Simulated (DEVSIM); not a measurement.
Device: abrupt CdTe p-n junction, at 300 K.

```
layer (left to right)  material  thickness (μm)  Nd (cm⁻³)  Na (cm⁻³)  τn (s)  τp (s)
---------------------  --------  --------------  ---------  ---------  ------  ------
1                          CdTe           0.820          -     1.5e16  7.2e-8  7.2e-8
2                          CdTe            3.30     4.4e16          -  7.2e-8  7.2e-7
```

Left contact: ohmic. Right contact: ohmic. Voltage is applied to the left contact. Recombination: SRH at mid-gap, radiative, Auger. Mobility is constant in doping.

This is a model device: material constants are rounded textbook-type values typed into the input, and sizes, dopings and lifetimes were drawn at random. Values at 300 K.

| parameter | CdTe |
|---|---|
| gap (eV) | 1.5 |
| affinity (eV) | 4.28 |
| permittivity | 10.2 |
| Nc (cm⁻³) | 8e17 |
| Nv (cm⁻³) | 1.8e19 |
| μn (cm²/Vs) | 1000 |
| μp (cm²/Vs) | 80 |
| B (cm³/s) | 1e-10 |
| Cn (cm⁶/s) | 1e-30 |
| Cp (cm⁶/s) | 1e-30 |

DEVSIM, 1D drift-diffusion, Boltzmann statistics, complete ionisation; no tunnelling, impact ionisation, image-force lowering or self-heating.

Q: Tabulate band edges, carrier densities and field at -2.0 V on the left contact.

A: Energies count from the Fermi level of the right contact; mesh points crowd at the junctions.

```
x (μm)   Ec (eV)  Ev (eV)  n (cm⁻³)  p (cm⁻³)  field (V/cm)
-------  -------  -------  --------  --------  ------------
0.000      3.317    1.817     < 1e2    1.5e16           ≈ 0
0.02167    3.317    1.817     < 1e2    1.5e16           ≈ 0
0.05844    3.317    1.817     < 1e2    1.5e16           ≈ 0
0.1297     3.317    1.817     < 1e2    1.5e16           ≈ 0
0.3220     3.315    1.815     < 1e2    1.4e16          -510
0.5372     3.028    1.528     < 1e2    2.1e11        -37000
0.6787     2.233    0.733     < 1e2     < 1e2        -75000
0.7710     1.427   -0.073     < 1e2     < 1e2       -100000
0.8052     1.070   -0.430     < 1e2     < 1e2       -110000
0.8231     0.872   -0.628      1800     < 1e2       -110000
0.8479     0.624   -0.876     2.7e7     < 1e2        -90000
0.9174     0.184   -1.316    6.4e14     < 1e2        -36000
1.018      0.076   -1.424    4.3e16     < 1e2          -490
1.219      0.075   -1.425    4.4e16     < 1e2           ≈ 0
1.781      0.075   -1.425    4.4e16     < 1e2           ≈ 0
2.599      0.075   -1.425    4.4e16     < 1e2           ≈ 0
3.299      0.075   -1.425    4.4e16     < 1e2           ≈ 0
3.700      0.075   -1.425    4.4e16     < 1e2           ≈ 0
3.954      0.075   -1.425    4.4e16     < 1e2           ≈ 0
4.040      0.075   -1.425    4.4e16     < 1e2           ≈ 0
4.090      0.075   -1.425    4.4e16     < 1e2           ≈ 0
4.120      0.075   -1.425    4.4e16     < 1e2           ≈ 0
```
